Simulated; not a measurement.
Start from Nb in the bcc (W type) structure (space group Im-3m, No. 229; a = 3.2729 Å; relaxed with 0.1 eV smearing).

Method: PBEsol (PAW, without spin-orbit coupling).

Strains are applied to the cell and any free atomic positions relax.

One change was made to it. Results:

```csv
quantity,base,after
pressure,0.0 GPa,2.8 GPa
energy relative to the base (free energy F),0 meV/atom,+2.3 meV/atom
```

### Question
What was done to the base?
A) isotropic strain −1.50 %
B) isotropic strain +3.00 %
C) isotropic strain −0.50 %

### Answer
C, isotropic strain −0.50 %. For comparison, the energy relative to the base in the other runs: isotropic strain +3.00 % gives +74 meV/atom; isotropic strain −1.50 % gives +21 meV/atom.

Stability against distortions was not tested. All final runs are without spin polarisation.
